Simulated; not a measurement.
Take HfO2 in the fluorite structure (space group Fm-3m, No. 225; a = 5.0976 Å) as the base. Axes: x, y, z lie along the cube axes.

It is then changed as follows: compressive biaxial strain of 3.00 % in the plane normal to [001], as in epitaxy on a mismatched substrate; the out-of-plane cell vector and the atoms relax.

Level of theory: PBE (PAW; 420 eV plane waves; no SOC).

Question: Give the band edges at the high-symmetry points of the new zone, measured from its valence-band maximum.

Answer: 
| point | valence edge (eV) | conduction edge (eV) |
|---|---|---|
| Γ | -0.61 | 3.45 |
| X | 0.00 | 3.62 |
| P | -0.18 | 4.49 |
| N | -2.01 | 4.45 |
| M | -0.45 | 3.68 |
| S | -0.85 | 4.36 |
| S₀ | -0.85 | 4.36 |
| R | -0.38 | 4.73 |
| G | -0.38 | 4.73 |

The gap is 3.45 eV, indirect, X → Γ.

With Hf present, leaving out spin-orbit coupling can change the band edges. Stability against distortions was not tested. This is not the structure that HfO2 has at room temperature and ambient pressure. k-point labels follow each cell's own Brillouin zone.
